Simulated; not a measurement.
Start from CsPbBr3 in the cubic perovskite structure (space group Pm-3m, No. 221; a = 5.8721 Å).

One thing is altered: Na takes the place of Cs on all its sites, then cell and atoms are relaxed.

Levels (PAW): PBEsol (420 eV, no spin-orbit coupling); r2SCAN (500 eV, without spin-orbit coupling); HSE06 (420 eV, scalar-relativistic without spin-orbit coupling).

One geometry, relaxed with PBEsol, under each level:

```tsv
level	band gap	lowest conduction level above the VBM at special points	pressure
PBEsol	1.40 eV	Γ 1.40 eV; R 1.40 eV; M 1.95 eV; X 2.42 eV	0.0 kbar
r2SCAN	?	?	?
HSE06	1.99 eV	Γ 1.99 eV; R 2.07 eV; M 2.63 eV	–
```

Task: Give the withheld r2SCAN results.

Result: 
- r2SCAN, band gap: 1.86 eV
- r2SCAN, lowest conduction level above the VBM at special points: Γ 1.88 eV; R 1.86 eV; M 2.39 eV; X 2.86 eV
- r2SCAN, pressure: 7.4 kbar

Single points use the geometry relaxed with PBEsol. Their cutoffs differ, which shifts pressures a little. HSE06 gaps are upper bounds (no full band path). Spin-orbit coupling, missing from the scalar runs, can matter with Pb. No phonon test of stability was made. As relaxed here, NaPbBr3 is a hypothetical phase, not in the database extracts checked. Many cubic perovskites are stable only at high temperature; tilts and polar distortions were not tested. This is not the structure that CsPbBr3 has at room temperature and ambient pressure.
